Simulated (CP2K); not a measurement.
# Short convergence ladders for a (100) slab of GeO2 (cut from a parent of space group no. 136; 6 atoms in the cell)

```
CELL_PARAMETERS angstrom
      4.42200     0.00000     0.00000
      0.00000     2.87430     0.00000
      0.00000     0.00000    17.92678
ATOMIC_POSITIONS crystal
  Ge 0.00000 0.00000 0.56167
  Ge 0.50000 0.50000 0.43833
  O  0.30600 0.00000 0.39048
  O  0.19400 0.50000 0.51381
  O  0.80600 0.50000 0.60952
  O  0.69400 0.00000 0.48619
```

Base method: PBE, GPW, DZVP-MOLOPT-SR-GTH basis, GTH-PBE potentials (GTH_POTENTIALS) in CP2K.

Base settings: CUTOFF = 450 Ry; REL_CUTOFF = 50 Ry; SMEAR/METHOD = FERMI_DIRAC; ELECTRONIC_TEMPERATURE = 580.23 K; KPOINTS/SCHEME = MONKHORST-PACK 3 4 1; GAMMA_CENTERED = T; XC_FUNCTIONAL = PBE; Ge/BASIS_SET = DZVP-MOLOPT-SR-GTH; Ge/POTENTIAL = GTH-PBE-q4; O/BASIS_SET = DZVP-MOLOPT-SR-GTH.

**The vacuum**

The mesh stays at the base's, so the ladder's end is converged at best in this setting alone.

Only quantities that move along the ladder and can be compared are tabulated; forces are left out, as grid noise moves with the cell; the gap is left out on so coarse a mesh. The energies carry such noise too: from 5 Å on they scatter by about 1 meV/atom without a trend, which is no effect of the vacuum.

| vacuum between outermost atoms (Å) | free energy less the last step's (meV/atom) |
|---|---|
| 3.0 | -10.11 |
| 4.0 | -1.59 |
| 5.0 | 0.68 |
| 6.0 | 0.39 |
| 7.0 | 0.03 |
| 8.0 | 0.94 |
| 10.0 | 0.68 |
| 12.0 | 1.08 |
| 14.0 | 0.77 |
| 17.0 | 0.53 |
| 20.0 | 0.67 |
| 25.0 | -0.03 |
| 30.0 | 0.00 |

Smallest vacuum between outermost atoms (Å) that holds the free energy within 2 meV/atom of the last step, with all finer ones: 4.0; the step before is off by 10 meV/atom.

**The k-point mesh**

Moved along: GAMMA_CENTERED.

Only quantities that move along the ladder and can be compared are tabulated.

```tsv
KPOINTS/SCHEME	free energy less the last step's (meV/atom)	largest difference of a force vector from the last step's (eV/Å)	gap on the mesh (eV)
MONKHORST-PACK 2 2 1	185.14	0.494	1.959
MONKHORST-PACK 2 3 1	27.39	0.047	1.919
MONKHORST-PACK 3 4 1	5.63	0.013	1.958
MONKHORST-PACK 3 5 1	1.48	0.004	1.986
MONKHORST-PACK 4 5 1	1.37	0.005	1.986
MONKHORST-PACK 4 6 1	0.39	0.002	1.933
MONKHORST-PACK 5 7 1	0.11	0.001	1.933
MONKHORST-PACK 6 8 1	0.04	0.000	1.951
MONKHORST-PACK 7 10 1	0.00	0.000	1.930
MONKHORST-PACK 8 11 1	0.00	0.000	1.939
MONKHORST-PACK 9 13 1	0.00	0.000	1.930
MONKHORST-PACK 10 16 1	0.00	0.000	1.930
MONKHORST-PACK 12 18 1	0.00	0.000	1.934
MONKHORST-PACK 14 21 1	0.00	0.000	1.933
```

Coarsest KPOINTS/SCHEME that holds the forces within 0.02 eV/Å of the last step, with all finer ones: MONKHORST-PACK 3 4 1; the step before is off by 0.047 eV/Å.

Coarsest KPOINTS/SCHEME that holds the free energy within 1 meV/atom of the last step, with all finer ones: MONKHORST-PACK 4 6 1; the step before is off by 1.4 meV/atom.

The gap on the mesh jumps up and down from mesh to mesh; it is no smooth measure of convergence.

**The cutoff of the density grid**

The mesh stays at the base's, so the ladder's end is converged at best in this setting alone.

Only quantities that move along the ladder and can be compared are tabulated; the gap is left out on so coarse a mesh.

| CUTOFF | free energy less the last step's (meV/atom) | largest difference of a force vector from the last step's (eV/Å) |
|---|---|---|
| 270 Ry | -3.60 | 0.357 |
| 320 Ry | -2.59 | 0.264 |
| 380 Ry | -0.45 | 0.136 |
| 450 Ry | 0.03 | 0.150 |
| 540 Ry | 0.32 | 0.051 |
| 680 Ry | -0.32 | 0.017 |
| 900 Ry | 0.00 | 0.000 |

Coarsest CUTOFF that holds the forces within 0.02 eV/Å: not settled: the last two steps still differ by 0.017 eV/Å, over half the tolerance, so the ladder does not show it.

Coarsest CUTOFF that holds the free energy within 1 meV/atom of the last step, with all finer ones: 380 Ry; the step before is off by 2.6 meV/atom.

On the base run: the starting cell has typed, rounded lattice constants, without a prior relaxation at this level. The slab is cut from that crystal, and its faces are unrelaxed. Its lattice was rescaled by up to half a per cent. Spin polarisation is off, though cut faces can carry moments; a gap of a slab can lie between surface states. Values carry the incompleteness of an atom-centred basis. In the base run, forces exceed 1 eV/Å.

Left out of this page: 1 run of the series unsound by tests on forces, stress, charge or solver warnings.
